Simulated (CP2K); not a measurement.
# Several settings converged on Os (P-3m1, 2 atoms in the cell)

```xyz
2
Lattice="2.7163 0.0000 0.0000 -1.3582 2.3524 0.0000 0.0000 0.0000 4.2984" Properties=species:S:1:pos:R:3 pbc="T T T"
Os     0.0000     1.5683     1.1246
Os     1.3582     0.7841     3.2238
```

Base method: PBE, GPW, DZVP-MOLOPT-SR-GTH basis, GTH-PBE potentials (GTH_POTENTIALS) in CP2K 2026.2.

Base settings: CUTOFF = 500 Ry; REL_CUTOFF = 60 Ry; SMEAR/METHOD = FERMI_DIRAC; ELECTRONIC_TEMPERATURE = 1160.45 K; KPOINTS/SCHEME = MONKHORST-PACK 6 6 4; GAMMA_CENTERED = T; XC_FUNCTIONAL = PBE; Os/BASIS_SET = DZVP-MOLOPT-SR-GTH; Os/POTENTIAL = GTH-PBE-q16; METHOD = GPW.

**The k-point mesh**

Moved along: GAMMA_CENTERED.

The second cell is the first with its lattice scaled by 0.98.

Only quantities that move along the ladder and can be compared are tabulated.

```csv
KPOINTS/SCHEME,free energy less the last step's (meV/atom),energy of the compressed cell less the first (meV/atom),pressure (GPa),largest difference of a force vector from the last step's (eV/Å)
MONKHORST-PACK 2 2 2,1213.70,213.51,25.18,0.596
MONKHORST-PACK 4 4 2,-136.66,125.71,9.80,0.060
MONKHORST-PACK 5 5 3,47.27,152.19,14.44,0.041
MONKHORST-PACK 6 6 4,30.05,151.18,14.21,0.095
MONKHORST-PACK 7 7 4,23.13,150.87,14.15,0.153
MONKHORST-PACK 9 9 5,-16.27,144.53,13.06,0.052
MONKHORST-PACK 11 11 6,0.00,146.82,13.49,0.000
```

Coarsest KPOINTS/SCHEME that holds the forces within 0.02 eV/Å: not settled: the last two steps still differ by 0.052 eV/Å, over half the tolerance, so the ladder does not show it.

Coarsest KPOINTS/SCHEME that holds the pressure within 0.5 GPa: not settled: the last two steps still differ by 0.43 GPa, over half the tolerance, so the ladder does not show it.

Coarsest KPOINTS/SCHEME that holds the free energy within 5 meV/atom: not settled: the last two steps still differ by 16 meV/atom, over half the tolerance, so the ladder does not show it.

Two neighbours can agree and both be off: MONKHORST-PACK 6 6 4 and MONKHORST-PACK 7 7 4 differ by 0.31 meV/atom in the energy of the compressed cell less the first, yet lie about 4.1 meV/atom from the last step.

**The k-point mesh at a smearing width of 0.05 eV**

In this ladder: ELECTRONIC_TEMPERATURE = 580.23 K. Moved along: GAMMA_CENTERED.

The second cell is the first with its lattice scaled by 0.98.

Only quantities that move along the ladder and can be compared are tabulated.

```csv
KPOINTS/SCHEME,free energy less the last step's (meV/atom),energy of the compressed cell less the first (meV/atom),pressure (GPa),largest difference of a force vector from the last step's (eV/Å)
MONKHORST-PACK 5 5 3,58.36,150.87,14.20,0.019
MONKHORST-PACK 6 6 3,71.42,149.87,14.16,0.016
MONKHORST-PACK 7 7 4,33.63,149.93,13.97,0.167
MONKHORST-PACK 9 9 5,-11.24,144.15,12.97,0.095
MONKHORST-PACK 10 10 6,10.00,146.18,13.33,0.045
MONKHORST-PACK 13 13 7,0.00,144.70,13.10,0.000
```

Coarsest KPOINTS/SCHEME that holds the forces within 0.01 eV/Å: not settled: the last two steps still differ by 0.045 eV/Å, over half the tolerance, so the ladder does not show it.

Coarsest KPOINTS/SCHEME that holds the energy of the compressed cell less the first within 2 meV/atom: not settled: the last two steps still differ by 1.5 meV/atom, over half the tolerance, so the ladder does not show it.

Coarsest KPOINTS/SCHEME that holds the free energy within 5 meV/atom: not settled: the last two steps still differ by 10 meV/atom, over half the tolerance, so the ladder does not show it.

Two neighbours can agree and both be off: MONKHORST-PACK 6 6 3 and MONKHORST-PACK 7 7 4 differ by 0.06 meV/atom in the energy of the compressed cell less the first, yet lie about 5.2 meV/atom from the last step.

**The width of Gaussian smearing**

In this ladder: SMEAR/METHOD = GAUSSIAN; ELECTRONIC_TEMPERATURE = default; KPOINTS/SCHEME = MONKHORST-PACK 10 10 7.

Narrow widths need finer meshes than wide ones, so the last steps can hold mesh noise.

Only quantities that move along the ladder and can be compared are tabulated; pressure and forces are left out, as mesh noise rules them at narrow widths.

| SIGMA | free energy less the last step's (meV/atom) | energy extrapolated to zero width less the last step's (meV/atom) |
|---|---|---|
| 1 eV | -157.22 | 3.92 |
| 0.5 eV | -37.95 | 0.70 |
| 0.3 eV | -12.24 | 0.90 |
| 0.1 eV | 0.00 | 0.00 |

Widest SIGMA that holds the energy extrapolated to zero width within 2 meV/atom of the last step, with all finer ones: 0.5 eV; the step before is off by 3.9 meV/atom.

Widest SIGMA that holds the free energy within 5 meV/atom: not settled: the last two steps still differ by 12 meV/atom, over half the tolerance, so the ladder does not show it.

The extrapolation to zero width removes most of the smearing's effect on the energy.

On the base run: the starting cell has typed, rounded lattice constants, without a prior relaxation at this level. Its lattice was rescaled by up to half a per cent. One atom was moved a little off its site on purpose. Spin polarisation is off. Values carry the incompleteness of an atom-centred basis. In the base run, with a pressure of about 14 GPa the cell is away from its equilibrium volume at this level. Without a gap this mesh is coarse (it stands for a supercell whose shortest vector is 16 Å).

Left out of this page: 2 runs of the series outside the window shown, repeating another row's setting, or not comparable.
